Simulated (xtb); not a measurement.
xtb 6.7.1, GFN2-xTB: Cu(SMe)(C2H4) (C=C.C[S][Cu]), 12 atoms. The geometry is a generated start, not checked to be a minimum at this level.

```yaml
run_flags: --grad
method: GFN2-xTB
"--acc": 1 (default)
"--etemp (K)": 300 (default)
basis_functions: 39
valence_electrons: 36
```

```xyz
12

Cu    -0.0363     0.6174     0.1739
S      1.8817     0.2509     0.9696
C      2.1753    -1.5250     0.6504
H      1.4105    -2.1225     1.1353
H      3.1493    -1.7671     1.0663
H      2.1792    -1.7065    -0.4205
C     -1.4025     1.0819    -1.1717
C     -1.9807     0.9506     0.0693
H     -1.1708     2.0586    -1.5725
H     -1.4755     0.2845    -1.8975
H     -2.5202     0.0521     0.3348
H     -2.2100     1.8252     0.6626
```

Charge 0 and multiplicity 1 are set for this test and not shown to be the ground state.

One run each on 1 thread. Values of broydamp tried: 0.02, 0.05, 0.1, 0.2, 0.4 (default), 0.6, 0.8, 1.

Problem. How does the count of SCC iterations change with broydamp, and where is it least?

Solution. Fewest SCC iterations: 0.4 (default) with 14. The count rises to 22 at 0.02. All converge to one solution.

```csv
broydamp,SCC iterations,end
0.02,22,same solution
0.05,21,same solution
0.1,19,same solution
0.2,16,same solution
0.4 (default),14,same solution
0.6,16,same solution
0.8,16,same solution
1,16,same solution
```
